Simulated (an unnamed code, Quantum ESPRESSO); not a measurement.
A Quantum ESPRESSO input for a self-consistent single point of SrSi2Pd2 (I4/mmm, 5 atoms in the cell) (DFT, LDA (PZ), plane waves, GBRV 1.5 ultrasoft (LDA) pseudopotentials):

```fortran
&CONTROL
    calculation = 'scf'
    prefix = 'Sr(SiPd)2'
    outdir = './out'
    pseudo_dir = './'
    tprnfor = .true.
    tstress = .true.
/
&SYSTEM
    ibrav = 7
    A = 4.304350000
    C = 10.000350000
    nat = 5
    ntyp = 3
    ecutwfc = 40
    ecutrho = 320
    occupations = 'smearing'
    smearing = 'gaussian'
    degauss = 0.0147
/
&ELECTRONS
    conv_thr = 1.0d-10
    mixing_beta = 0.7
/
ATOMIC_SPECIES
Sr    87.6200  sr_lda_v1.uspp.F.UPF
Si    28.0850  si_lda_v1.uspp.F.UPF
Pd   106.4200  pd_lda_v1.4.uspp.F.UPF
ATOMIC_POSITIONS {crystal}
Sr    0.000000000    0.000000000    0.000000000
Si    0.000000000    0.373610000    0.373610000
Si    0.000000000    0.626390000    0.626390000
Pd   -0.500000000    0.750000000    0.250000000
Pd   -0.500000000    0.250000000    0.750000000
K_POINTS {automatic}
9 9 9  0 0 0
```

Problem. Write the same calculation as an input for the unnamed code.

Solution. This is the input that was run; spellings and numerical settings could be chosen otherwise.

Unnamed-code input:
```yaml
# Sr(SiPd)2
crystal:
  lattice:
    - [-2.15217500, 2.15217500, 5.00017500]
    - [2.15217500, -2.15217500, 5.00017500]
    - [2.15217500, 2.15217500, -5.00017500]
  atoms:
    - { symbol: Sr, position_ang: [0.00000000, 0.00000000, 0.00000000] }
    - { symbol: Si, position_ang: [0.00000000, -0.00000000, 3.73623076] }
    - { symbol: Si, position_ang: [0.00000000, -0.00000000, 6.26411924] }
    - { symbol: Pd, position_ang: [2.15217500, 0.00000000, 2.50008750] }
    - { symbol: Pd, position_ang: [-0.00000000, 2.15217500, 2.50008750] }
kpoints:
  mp_grid:
    grid: [9, 9, 9]
hamiltonian:
  xc: lda
  pseudopotentials:
    paw: { folder: ./paw }
    kind: paw
scf:
  occupations:
    method: gaussian
    width: 0.0147 Ry
output:
  forces: true
  eigenvalues: true
  stress: true
```

Basis settings and potentials, where a program has them, do not carry over. This input uses DFT, LDA (PW92), plane waves, PAW files made with PBE. LDA parametrisations can differ slightly between programs. The width in Ry is rounded to four decimals.

The starting cell comes from a database of computed structures (which also holds hypothetical and non-ambient phases and stackings), without a prior relaxation at this level.
